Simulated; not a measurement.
System: CaO (model structure, F-43m, No. 216, 2 atoms in the cell). Method: G0W0@PBEsol (hard PAW, contour deformation).

The same calculation (at the PBEsol cell, 17.381 Å³/atom) with different numerical settings; throughout: response cutoff 100 eV, empty bands 145:

```csv
run,k mesh,quasiparticle gap on the mesh (eV),quasiparticle gap at Γ (eV),rough time
1,4×4×4,4.764,5.399,30 core-s
2,6×6×6,4.752,5.383,100 core-s
3,8×8×8,4.752,5.381,20 core-min
4,10×10×10,4.750,5.380,60 core-min
```

In the column quasiparticle gap at Γ (eV) the first row differs from the last by +0.019 and the next to last by +0.001.

The last row is no converged limit: other settings stay fixed.

A model structure was made by putting elements into a prototype or built by hand; it is no filed structure, need not be a known phase, and can be a saddle point held by its symmetry.
